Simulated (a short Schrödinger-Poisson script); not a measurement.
Symmetric double-gate stack, ZrO2 on p-type Ge(111)

Stack: symmetric double-gate stack, ZrO2 on p-type Ge(111), at 300 K.

| layer | material | thickness (nm) | Na (cm⁻³) |
|---|---|---|---|
| 1 | ZrO2 | 3.7 | - |
| 2 | Ge | 3 | 3e16 |
| 3 | ZrO2 | 3.7 | - |

Constants are typed, rounded textbook-type inputs, not results; the design itself was drawn at random and stands for no fabricated device. ZrO2: permittivity 25, conduction-band edge (eV) 1.4, gap (eV) 5.7, electron mass (mₑ) 0.3. Ge: permittivity 16, conduction-band edge (eV) 0, gap (eV) 0.664, Nv at 300 K (cm⁻³) 6e18.

Channel valleys (confinement mass, in-plane density-of-states mass, number): L1 1.59, 0.08, 1; L3 0.09, 0.34, 3. At the gates, both at one voltage, the conduction-band edge of layer 1 lies 1.5 eV − eVg above the Fermi level of the channel. Gaps are held at their typed values at every temperature. Mesh 0.03 nm at interfaces.

From a short Schrödinger-Poisson script (our own, NumPy): 1D Poisson equation in equilibrium, electrons quantum, Hartree (BenDaniel-Duke, 12 states a valley, the channel's in-plane mass for all, wave functions ending at the dielectric), parabolic valleys, classical holes, full ionisation, no traps, pinning or gate leakage.

| Vg (V) | electrons (cm⁻²) | C (μF/cm²) | L1 E0 (meV) | L1 E1 (meV) | L3 E0 (meV) | L3 E1 (meV) |
|---|---|---|---|---|---|---|
| -0.2 | 2.97e6 | < 0.003 | 326.4 | 405.2 | 764.4 | - |
| -0.15 | 2.06e7 | < 0.003 | 276.4 | 355.2 | 714.4 | - |
| -0.1 | 1.42e8 | < 0.003 | 226.4 | 305.2 | 664.4 | - |
| -0.05 | 9.83e8 | 0.00620 | 176.4 | 255.2 | 614.4 | - |
| 0 | 6.75e9 | 0.0423 | 126.6 | 205.3 | 564.5 | - |
| 0.05 | 4.46e10 | 0.266 | 77.2 | 156.0 | 515.2 | - |
| 0.1 | 2.41e11 | 1.16 | 30.8 | 109.4 | 468.8 | - |
| 0.15 | 8.14e11 | 2.50 | -8.7 | 69.3 | 429.2 | - |
| 0.2 | 1.75e12 | 3.44 | -41.7 | 35.3 | 396.2 | - |
| 0.25 | 2.93e12 | 4.10 | -70.5 | 5.5 | 367.5 | - |
| 0.3 | 4.28e12 | 4.56 | -96.3 | -21.5 | 341.7 | - |
| 0.35 | 5.75e12 | 4.83 | -120.3 | -46.6 | 317.8 | - |
| 0.4 | 7.28e12 | 5.00 | -143.1 | -70.6 | 295.0 | - |
| 0.45 | 8.87e12 | 5.18 | -165.2 | -93.9 | 273.0 | - |
| 0.5 | 1.05e13 | 5.39 | -186.3 | -116.2 | 252.0 | - |
| 0.55 | 1.22e13 | 5.60 | -206.4 | -137.4 | 232.0 | - |
| 0.6 | 1.40e13 | 5.76 | -225.5 | -157.8 | 213.0 | - |
| 0.65 | 1.58e13 | 5.87 | -244.0 | -177.5 | 194.7 | - |
| 0.7 | 1.77e13 | 5.94 | -262.1 | -196.8 | 176.8 | - |
| 0.75 | 1.95e13 | 5.99 | -279.9 | -215.8 | 159.1 | - |
| 0.8 | 2.14e13 | 6.04 | -297.5 | -234.7 | 141.8 | - |

Subbands count from the Fermi level; a dash marks a level above the dielectric's band edge. The capacitance is that of both gates.

Only the L valleys are kept; under strong confinement the Δ valleys of Ge fill too.
